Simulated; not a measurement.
```xyz
18
Lattice="3.8463 0.0000 0.0000 -1.9232 3.3310 0.0000 0.0000 0.0000 28.3450" Properties=species:S:1:pos:R:3 pbc="T T T"
Zn     0.0000     0.0000     0.0031
S      0.0000     0.0000     2.3637
Zn     0.0000     4.4414     3.1508
S      0.0000     4.4414     5.5074
Zn     0.0000     2.2207     6.2985
S      0.0000     2.2207     8.6595
Zn     0.0000     4.4414     9.4515
S      0.0000     4.4414    11.8120
Zn     0.0000     2.2207    12.5991
S      0.0000     2.2207    14.9558
Zn     0.0000     0.0000    15.7468
S      0.0000     0.0000    18.1078
Zn     0.0000     2.2207    18.8998
S      0.0000     2.2207    21.2603
Zn     0.0000     0.0000    22.0475
S      0.0000     0.0000    24.4041
Zn     0.0000     4.4414    25.1952
S      0.0000     4.4414    27.5562
```

Method: PBE (plane waves to 420 eV, PAW). Spin–orbit coupling is left out; PBE gaps are too small against experiment. Its k-point mesh 9×9×2, Fermi–Dirac width 0.01 eV.

Problem. Which polytype is this, and how does it compare with the cubic form?

Solution. ZnS 9R (hch), stacking ACBCBABAC, hexagonality 67 %, space group R3m (a stacking that need not occur in nature); +1.9 meV/atom against 3C, layer spacing over a = 0.8188 (ideal 0.8165).
